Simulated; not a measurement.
Base system: Pb in the fcc (Cu type) structure (space group Fm-3m, No. 225; a = 4.9341 Å; relaxed with 0.1 eV smearing). Axes: x, y, z lie along the cube axes.

Method: PBEsol (PAW; 420 eV plane waves; no spin-orbit coupling).

The change: uniaxial strain ε_zz = +2.50 %, all other strain components held at zero; the atoms relax in the strained cell.

Predict the stress tensor and what it implies for the stiffness.

Stress of the strained cell less that of the base (GPa, compression positive):
```
   -1.0     0.0     0.0
    0.0    -1.0     0.0
    0.0     0.0    -1.3
```

Then −Δσ_ii/ε with ε = 0.0250 gives secant stiffness values (nonlinear terms included at this strain): C33 ≈ 52 GPa, C13 ≈ 39 GPa and C23 ≈ 39 GPa.

No phonon test of stability was made.
